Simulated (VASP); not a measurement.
# NaCl: band gap against strain

NaCl (rock salt, Fm-3m, 21.858 Å³/atom and stress up to 0.11 GPa in the relaxed cell, cube axes along x, y and z) under an equal strain ε along x and y, with z held. PBEsol in VASP (plane waves, PAW), 480 eV, 10×10×10 Γ-centred mesh, Gaussian smearing 0.05 eV; ions are relaxed, or left where forces stay under 0.02 eV/Å, within the symmetry of each cell. Gaps are the smallest on the run's k-mesh, which can miss an edge that lies off it, without spin-orbit coupling; in all rows the valence edge lies at Γ and the conduction edge at Γ.

Here s stands for strain and Eg for gap.

```csv
strain (%),gap (eV)
-3.00,?
-1.50,5.137
-1.00,5.099
-0.50,5.062
0.00,5.026
```

Fit Eg of the 4 rows that show it with a straight line. Means: s -0.75000, Eg 5.0810. About the means, the sum of products is -0.092500 and the sum of squares of s is 1.2500; the slope is their ratio. Least squares gives Eg = 5.0255 - 0.07400·s. Residuals (row less fit): 0.0005, -0.0005, -0.0005, 0.0005; standard error 0.0007 (degrees of freedom: 2). Over these rows the gap moves by -7.40 ± 0.06 eV per unit strain.

Problem. Estimate the missing Eg (s = -3.00); what did the run itself give?

Solution. Eg = 5.0255 - 0.07400 × (-3.0) = 5.2475 eV. The calculation gives 5.257 eV, 0.0095 eV above the prediction (4.1 % of the range of Eg in the table). The row lies outside the fitted rows, so this is an extrapolation. From the scatter of the fitted rows alone, a prediction at this place has a standard error of 0.0016 eV, so the miss is 5.9 times that.

A polynomial of degree 2 through the 6 other runs of the series gives 5.257 there, so most of the miss is curvature that the fit leaves out. Rows are the converged runs of the series near zero and its far end, less any whose ions stayed unrelaxed beside relaxed ones; series whose fitted rows scatter by over a few per cent of the range, as at a crossing or softening among them, aren't shown in this form. Most that stay on the fit to the last digits aren't either.
